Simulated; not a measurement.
Take Na2S in the anti-fluorite structure (space group Fm-3m, No. 225; a = 6.501 Å) as the base. Axes: x, y, z lie along the cube axes.

Computed with PBEsol (plane waves to 420 eV, PAW, spin-orbit coupling left out).

Perturbation: the cell is scaled by 1.0250 in all directions; the atoms relax in the strained cell.

**Question.** Predict the stress tensor and what it implies for the stiffness.

**Answer.** Stress of the strained cell less that of the base (GPa, compression positive):
```
  -1.86    0.00    0.00
   0.00   -1.86    0.00
   0.00    0.00   -1.86
```

Then B = −ΔP/(ΔV/V₀) with ΔV/V₀ = 0.0769 gives secant stiffness values (nonlinear terms included at this strain): B ≈ 24 GPa.

As a check, the harmonic strain energy −½ V₀ Δσ:ε is 10.0 meV/atom; the computed energy rise is 11 meV/atom.

Stability against distortions was not tested.

The program is a first-principles code.
